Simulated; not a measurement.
# Hypothetical CsCl type MoP: response to strain

Base system: MoP in the CsCl type structure (space group Pm-3m, No. 221; a = 2.975 Å; a hypothetical phase, not in the database extracts checked; relaxed with 0.1 eV smearing). Axes: x, y, z lie along the cube axes.

Strains are applied to the cell and any free atomic positions relax; under biaxial strain the out-of-plane vector relaxes too.

All numbers come from PBEsol, spin-orbit coupling left out.

Notes on the quantities. energy relative to the base: free energy F; pressure: mean of the normal stresses, compression positive.

| case | space group | energy relative to the base | pressure | shortest interatomic distance |
|---|---|---|---|---|
| base | Pm-3m (No. 221) | 0 meV/atom | 0.0 GPa | 257.7 pm |
| biaxial strain −2.17 %, plane normal [001], relaxed out of plane | P4/mmm (No. 123) | +22 meV/atom | 8.5 GPa | 255.1 pm |
| biaxial strain +1.17 %, plane normal [001], relaxed out of plane | P4/mmm (No. 123) | +5.9 meV/atom | -4.0 GPa | 259.1 pm |
| biaxial strain +4.15 %, plane normal [111], relaxed out of plane | R-3m (No. 166) | +59 meV/atom | -10.7 GPa | 250.6 pm |
| isotropic strain +1.48 % | Pm-3m (No. 221) | +20 meV/atom | -10.1 GPa | 261.5 pm |
| isotropic strain +3.14 % | Pm-3m (No. 221) | +83 meV/atom | -19.1 GPa | 265.7 pm |
| isotropic strain +4.58 % | Pm-3m (No. 221) | +168 meV/atom | -25.1 GPa | 269.5 pm |
| uniaxial strain ε_xx = −2.18 % | P4/mmm (No. 123) | +9.8 meV/atom | 6.0 GPa | 255.8 pm |
| uniaxial strain ε_xx = −0.57 % | P4/mmm (No. 123) | +0.7 meV/atom | 1.5 GPa | 257.2 pm |
| uniaxial strain ε_yy = −1.16 % | P4/mmm (No. 123) | +2.7 meV/atom | 3.1 GPa | 256.7 pm |

Whether these cells are dynamically stable was not tested. All final runs are without spin polarisation. An odd electron count without spin: MoP. MoP has a high density of states at the Fermi level and may be magnetic at this level.
